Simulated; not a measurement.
**Ce with two functionals**

Base system: Ce in the fcc (Cu type) structure (space group Fm-3m, No. 225; a = 4.732 Å).

(Cell as relaxed with PBE.)

Levels (PAW, earlier PAW set): PBE (420 eV, without spin-orbit coupling); PBEsol (420 eV, spin-orbit coupling left out).

Each level relaxes its own structure.

```tsv
quantity	PBE	PBEsol
volume per atom	26.48 Å³	24.05 Å³
lattice parameter a	4.732 Å	4.582 Å
band gap	zero	zero
```

PBE's volume per atom lies 2.437 Å³ above PBEsol's (10.1 %); PBE's lattice parameter a lies 0.150 Å above PBEsol's (3.3 %); the two agree on the band gap. Neither level is exact; PBEsol is the comparison here, not a measurement.

The 4f electrons are in the valence with no U and their state was not checked, so volumes and moments can be off. Whether these cells are dynamically stable was not tested. Starting moments died away, wholly or in part, for the base; another magnetic solution may exist. All final runs are without spin polarisation.
